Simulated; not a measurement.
Step by step: formation energy of the neutral 2 V_C in TaC (rock salt, Fm-3m)

Consider the formation energy of the neutral 2 V_C in TaC (rock salt, Fm-3m). Reaction: 32 TaC (rock salt) → cell A + 2 C (graphite).

A: a supercell of 64 sites of TaC (rock salt, Fm-3m) with two empty C sites amid 6 Ta; the closest two of these centres are 7.7 Å apart; spin state with PBE: run without spin.

Setting: static, neutral cells (PAW) whose structures rest at the PBE+D3(BJ) level. The program runs with its default PAW set. Other levels take these structures. The lattices are those relaxed with PBE+D3(BJ), so at other levels the solids can be strained, which adds to the spread. Larger cells are relaxed from a start prepared with the learned potential CHGNet, on a coarser mesh till forces fall under 0.03 eV/Å, which some starts already meet. A dispersion term (D3(BJ), or D4 for r2SCAN) was computed beside these levels and is taken off wherever the name lacks it. Spin-orbit coupling is left out. Mesh and cell size may move defect energies by 0.1 eV or more. The value holds for the reservoirs listed; other chemical potentials shift it. Cell A has symmetry Im-3m within 0.02 Å and got no random move, so less symmetric positions, which may lie lower, weren't tried.

Total energies of the cells in eV, at zero smearing width. They compare only within one column; the weights balance every element.

```
cell             atoms  weight            PBE           RPBE
---------------  -----  ------  -------------  -------------
A: TaC:2 V_C        62      +1  -325397.01505  -325835.23734
C (graphite)         4    +1/2    -1003.71719    -1008.87576
TaC (rock salt)     64      −1  -325898.61849  -326339.17277
```

PBE: (-325397.01505) + 1/2 × (-1003.71719) − (-325898.61849) = -0.255 eV.

RPBE: (-325835.23734) + 1/2 × (-1008.87576) − (-326339.17277) = -0.502 eV.

What follows from the PBE value: The value above is the C-rich limit, with C (graphite) as reservoir. The host forms with -0.60 eV/atom at this level, so before it gives way to its other element Δμ(C) can go down to -0.60 × 2 = -1.20 eV (other compounds may narrow the range). The defect releases 2 C, so the C-poor limit is -0.26 + 2 × (-1.20) = -2.66 eV.
